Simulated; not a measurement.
Input and output of a self-consistent single point for a (100) slab of PbO2 (cut from a parent of space group no. 136; 12 atoms in the cell) (unnamed code).

Method of the run: PBE, PAW files (plane waves; the unnamed code).

The change in words: vacuum of 15 angstrom (first run: 10 Å). Reference geometry:
```xyz
12
Lattice="3.4462 0.0000 0.0000 0.0000 5.0494 0.0000 0.0000 0.0000 19.0281" Properties=species:S:1:pos:R:3 pbc="T T T"
Pb     0.0000     0.0000     9.0331
Pb     1.7231     2.5247     6.5356
Pb     0.0000     0.0000    14.0281
Pb     1.7231     2.5247    11.5306
O      0.0000     1.5523     5.5737
O      0.0000     3.4971     7.4975
O      1.7231     4.0770     5.0000
O      1.7231     0.9724     8.0712
O      0.0000     1.5523    10.5687
O      0.0000     3.4971    12.4924
O      1.7231     4.0770     9.9950
O      1.7231     0.9724    13.0662
```

Reference input (self-consistent single point, DFT, PBE, plane waves, PAW files): basis.ecutwfc = 420 eV; kpoints.mp_grid.grid = 7 5 1; hamiltonian.xc = pbe; hamiltonian.pseudopotentials = {kind: paw} (the program's default PAW files); scf.occupations.method = gaussian; scf.occupations.width = 0.05 eV. This run's input differs from it in these lines:

Unnamed-code input:
```diff
@@ -5,16 +5,16 @@
     - [0.00000000, 5.04940500, 0.00000000]
-    - [0.00000000, 0.00000000, 19.02810000]
+    - [0.00000000, 0.00000000, 24.02811000]
   atoms:
-    - { symbol: Pb, position: [0.00000000, 0.00000000, 0.47472400] }
-    - { symbol: Pb, position: [0.50000000, 0.50000000, 0.34347100] }
-    - { symbol: Pb, position: [0.00000000, 0.00000000, 0.73723100] }
-    - { symbol: Pb, position: [0.50000000, 0.50000000, 0.60597700] }
-    - { symbol: O, position: [0.00000000, 0.30743000, 0.29291900] }
-    - { symbol: O, position: [0.00000000, 0.69257000, 0.39402300] }
-    - { symbol: O, position: [0.50000000, 0.80743000, 0.26276900] }
-    - { symbol: O, position: [0.50000000, 0.19257000, 0.42417300] }
-    - { symbol: O, position: [0.00000000, 0.30743000, 0.55542600] }
-    - { symbol: O, position: [0.00000000, 0.69257000, 0.65652400] }
-    - { symbol: O, position: [0.50000000, 0.80743000, 0.52527600] }
-    - { symbol: O, position: [0.50000000, 0.19257000, 0.68667900] }
+    - { symbol: Pb, position: [0.00000000, 0.00000000, 0.47998400] }
+    - { symbol: Pb, position: [0.50000000, 0.50000000, 0.37604300] }
+    - { symbol: Pb, position: [0.00000000, 0.00000000, 0.68786600] }
+    - { symbol: Pb, position: [0.50000000, 0.50000000, 0.58392400] }
+    - { symbol: O, position: [0.00000000, 0.30743000, 0.33601000] }
+    - { symbol: O, position: [0.00000000, 0.69257000, 0.41607600] }
+    - { symbol: O, position: [0.50000000, 0.80743000, 0.31213400] }
+    - { symbol: O, position: [0.50000000, 0.19257000, 0.43995200] }
+    - { symbol: O, position: [0.00000000, 0.30743000, 0.54389200] }
+    - { symbol: O, position: [0.00000000, 0.69257000, 0.62395300] }
+    - { symbol: O, position: [0.50000000, 0.80743000, 0.52001600] }
+    - { symbol: O, position: [0.50000000, 0.19257000, 0.64783300] }
 basis:
```

Log, with long lists cut:

```
SCF iter   1: F=—  HF=-52172.025261 eV  |F-HF|=—  |Δ(HF+E_count)|=         —  Δρ=1.00e-1  dr2=1.13e2  ethr=3.10e-3  ⟨swp⟩=6.5  Hψ=3531  notcnv=0  defer=23
all-band conjugate gradients solve this SCF's bands
preconditioner: auto → LDOS
SCF iter   2: F=—  HF=-52180.880600 eV  |F-HF|=—  |Δ(HF+E_count)|=    8.86e0  Δρ=1.68e-1  dr2=1.35e2  ethr=3.10e-3  ⟨swp⟩=5.8  Hψ=2562  notcnv=0  defer=56
   [... lines left out ...]
SCF iter  17: F=—  HF=-52160.160307 eV  |F-HF|=—  |Δ(HF+E_count)|=   3.07e-6  Δρ=3.48e-5  dr2=2.58e-6  ethr=2.30e-8  ⟨swp⟩=1.0  Hψ=699  notcnv=0  defer=69
SCF iter  18: F=—  HF=-52160.160308 eV  |F-HF|=—  |Δ(HF+E_count)|=   7.52e-7  Δρ=1.13e-5  dr2=1.34e-6  ethr=2.48e-9  ⟨swp⟩=1.8  Hψ=827  notcnv=0  defer=69
SCF iter  19: F=—  HF=-52160.160308 eV  |F-HF|=—  |Δ(HF+E_count)|=   1.56e-7  Δρ=5.80e-6  dr2=2.18e-7  ethr=1.28e-9  ⟨swp⟩=1.2  Hψ=717  notcnv=0  defer=69
SCF iter  20: F=-52160.160308 eV  HF=-52160.160308 eV  |F-HF|=1.16e-7  |Δ(HF+E_count)|=   1.07e-7  Δρ=3.42e-6  dr2=7.03e-8  ethr=9.62e-11  ⟨swp⟩=17.8  Hψ=4739  notcnv=0
SCF 1 converged in 20 iterations: F = -52160.160308 eV  dr2 = 7.03e-8
Free energy (F): -52160.160308 eV
Internal energy: -52160.142190 eV  (E = F + TS)
E sigma→0 (E₀):  -52160.151249 eV
Entropy (-TS):   -0.018118 eV (-1.510 meV/atom)
Fermi energy:    -0.830363 eV
--- Forces (eV/Å), atoms counted from 1 ---
  atom   1  Pb     0.00000000    -0.05889682    -0.10580217
  atom   2  Pb     0.00000000     0.00014799    -0.88606160
  atom   3  Pb     0.00000000     0.12921537     0.28583293
  atom   4  Pb     0.00000000    -0.08225801    -0.42233975
  atom   5  O      0.00000000    -0.05498525    -0.10794879
  atom   6  O      0.00000000     0.22647078     0.45016729
  atom   7  O      0.00000000    -0.05410673     0.21146048
  atom   8  O      0.00000000    -0.01624798     0.06864329
   [... lines left out ...]
  atom  12  O      0.00000000     0.22235182     0.19665791
--- Stress (GPa, compression-positive) ---
        1.244174      -0.000000      -0.000000
       -0.000000       0.530281       0.225467
       -0.000000       0.225467       1.044815
  P = ⅓ Tr σ = 0.9398 GPa (9.398 kbar)
  The stress holds the Pulay correction. Without it, at fixed plane waves, as pw.x and ABINIT print it: P = 0.7945 GPa
```

The run converged in 20 iterations. Against the reference run the free energy rises by 3.3 meV/atom and the largest force goes from 0.869 to 0.886 eV/Å.

The starting cell comes from a database of computed structures (which also holds hypothetical and non-ambient phases and stackings), without a prior relaxation at this level. The slab is cut from that crystal, and its faces are unrelaxed. Its lattice was rescaled in the plane by a random factor within 2.5 % of one. Spin-orbit coupling is off. Spin polarisation is off, though cut faces can carry moments; the slab shows no gap. The two faces of this cut differ, and no dipole correction was used.
